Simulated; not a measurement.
Take AgBr in the rock salt structure (space group Fm-3m, No. 225; a = 5.8409 Å) as the base. Axes: x, y, z lie along the cube axes.

(Cell as relaxed with PBE.)

Levels (PAW): PBE (420 eV, scalar-relativistic without spin-orbit coupling); r2SCAN (500 eV, spin-orbit coupling left out).

Each level relaxes its own structure.

```tsv
base	PBE	r2SCAN
volume per atom	24.91 Å³	24.20 Å³
lattice parameter a	5.841 Å	5.785 Å
band gap	0.69 eV	1.29 eV
```

The change: biaxial strain −0.52 %, plane normal [001], relaxed out of plane (Cartesian); in-plane vectors clamped, the third vector and the atoms free.

```tsv
quantity	PBE	r2SCAN
band gap	0.65 eV	[?]
pressure (mean of the normal stresses, compression positive)	0.17 GPa	[?]
out-of-plane strain	+0.64 %	[?]
electron mass	0.19 mₑ (at Γ)	[?]
```

Task: What does r2SCAN give?

Result: 
- band gap, r2SCAN: 1.26 eV
- pressure (mean of the normal stresses, compression positive), r2SCAN: 0.24 GPa
- out-of-plane strain, r2SCAN: +0.55 %
- electron mass, r2SCAN: 0.22 mₑ (at Γ)

PBE's band gap lies 0.61 eV below r2SCAN's; PBE's pressure lies 0.064 GPa below r2SCAN's; PBE's out-of-plane strain lies 0.09 % above r2SCAN's. Neither level is exact; r2SCAN is the comparison here, not a measurement.

Effective masses come from finite differences of ±0.01 Å⁻¹. No phonon test of stability was made.
